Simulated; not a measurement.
The parent structure is PtSe$_{2}$ in the CdI2 type structure (space group P-3m1, No. 164; layered; relaxed with 0.1 eV smearing).

```
CELL_PARAMETERS angstrom
      3.77223     0.00000     0.00000
     -1.88611     3.26684     0.00000
      0.00000     0.00000     4.82115
ATOMIC_POSITIONS crystal
  Pt 0.00000 0.00000 0.00000
  Se 0.33333 0.66667 0.26550
  Se 0.66667 0.33333 0.73450
```

Cartesian axes are those of the cell as printed.

Calculations: PBE-D3(BJ), scalar-relativistic without spin-orbit coupling.

For the base:

| Quantity | Value |
|---|---|
| Pressure | 0.0 GPa |
| Band gap | zero |

It is then changed as follows: uniaxial strain ε_zz = +1.00 %, all other strain components held at zero, atoms relaxed at fixed cell.

**Question.** How does this affect the pressure?

**Answer.** The pressure (mean of the normal stresses, compression positive) goes from zero to -0.5 GPa.

**Question.** Predict the new energy relative to the base.

**Answer.** The energy goes up by 0.4 meV/atom.

**Question.** How does this affect the band gap?

**Answer.** The band gap is still zero.

Whether these cells are dynamically stable was not tested. All final runs are without spin polarisation. Bulk PtSe2 is a semimetal in experiment too, so the zero gap is a property of the material.
